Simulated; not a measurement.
CO on the (0001) surface of 4H silicon carbide (H on every top atom; a constructed slab, bottom: 1 H on 1 bottom sites), one in a cell of 33 Å², energies for each. Energies are against CO(g), without zero-point or thermal terms; each row is named by its start.

Host crystal: 4H silicon carbide, with a band gap (PBE, scalar-relativistic without spin-orbit coupling).

Method: PBE with D3(BJ) dispersion (plane waves to 420 eV, PAW).

Model: slab of 42 atoms counting the CO, 10.8 Å thick at the start with caps and adatoms under the adsorbate (thin: gaps and levels are the slab's own), 4x4x1 mesh, Fermi-Dirac 0.01 eV, dipole correction, 20 atoms held, the rest relaxed; each run with such symmetry as its start has (at the top and hollow sites a threefold axis holds CO upright, C down; the bridge run keeps only a mirror plane, so there CO is free to tilt and slide); no spin, no spin-orbit, no U.

A negative adsorption energy means that the adsorbate is more stable on the surface than in its reference. Heights are those of CO's carbon atom and count from the host atoms within 0.3 Å of the top one.

```csv
starting site,E_ads (eV),height (Å),nearest host atom (Å),bonded to,change of the vacuum step (eV),lateral drift (Å)
top H,-0.06,2.95,H 2.95,none within bonding distance,-0.24,0.0
hollow H-H-H over C at depth 2.1 Å,-0.08,2.51,H 3.09,none within bonding distance,-0.19,0.0
hollow H-H-H over C at depth 7.2 Å,-0.08,2.55,H 3.12,none within bonding distance,-0.20,0.0
bridge H-H (span 3.1 Å),-0.11,2.39,H 2.86,none within bonding distance,-0.04,0.2
```
